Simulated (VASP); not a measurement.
# BaO: energy against volume

BaO (rock salt, Fm-3m, 21.179 Å³/atom and stress up to 0.07 GPa in the relaxed cell, cube axes along x, y and z) under an equal strain ε along all three axes. PBEsol in VASP (plane waves, PAW), 600 eV, 10×10×10 Γ-centred mesh, Gaussian smearing 0.05 eV; ions are relaxed, or left where forces stay under 0.02 eV/Å, within the symmetry of each cell.

Here V stands for volume and E for E less E0.

```csv
volume (Å³/atom),E less E0 (meV/atom),pressure (GPa)
19.9337,20.25,5.29
20.2404,11.30,3.80
20.5502,5.03,2.41
20.8631,1.31,1.13
21.1792,0.00,-0.07
21.4985,0.98,-1.17
21.8210,4.10,-2.20
22.1467,9.29,-3.15
22.4756,16.38,-4.02
23.1431,?,?
```

Task: Using the third-order Birch-Murnaghan form, a cubic in V^(-2/3), estimate the missing E at V = 23.1431 from the other rows, showing the fit.

Result: With u = V^(-2/3) - 0.131, the rows have u = 0.005022, 0.003644, 0.002287, 0.000951, -0.000365, -0.001661, -0.002939, -0.004198, -0.005438. Least squares gives E = 0.134 + 600.6·u + 669392·u² + 1737819·u³. Residuals (row less fit): -0.003, 0.005, 0.000, -0.002, -0.004, 0.005, -0.007, 0.009, -0.004; standard error 0.007 (degrees of freedom: 5). Its minimum lies at u = -0.000449, so V0 = (0.130551)^(-3/2) = 21.20. There d²E/du² = 1334000 and d³E/du³ = 1.043e7, so B0 = (4/9) × 21.20^(-7/3) × 1334000 × 0.160218 = 76.4 GPa (the last factor turns the table's units into GPa), and B0' = 4 + (2/3) × 0.130551 × (1.043e7)/1334000 = 4.7. B0' rests on the cubic coefficient alone and has a standard error of 0.1 from these residuals. At the withheld row, u = -0.007864, so E = 0.134 + 600.6 × (-0.007864) + 669392 × (-0.007864)² + 1737819 × (-0.007864)³ = 35.963 meV/atom. The calculation gives 35.95 meV/atom, 0.013 meV/atom below the prediction (0.0 % of the range of E in the table). The row lies outside the fitted rows, so this is an extrapolation. From the scatter of the fitted rows alone, a prediction at this place has a standard error of 0.026 meV/atom, so the miss is 0.5 times that.

Other structures, which can take over under pressure, weren't tried. The same form fitted to the pressure column gives B0' = 4.7; series where the two differ by over 0.4 aren't shown. Rows are the converged runs of the series near zero and its far end, less any whose ions stayed unrelaxed beside relaxed ones; series whose fitted rows scatter by over a few per cent of the range, as at a crossing or softening among them, aren't shown in this form.
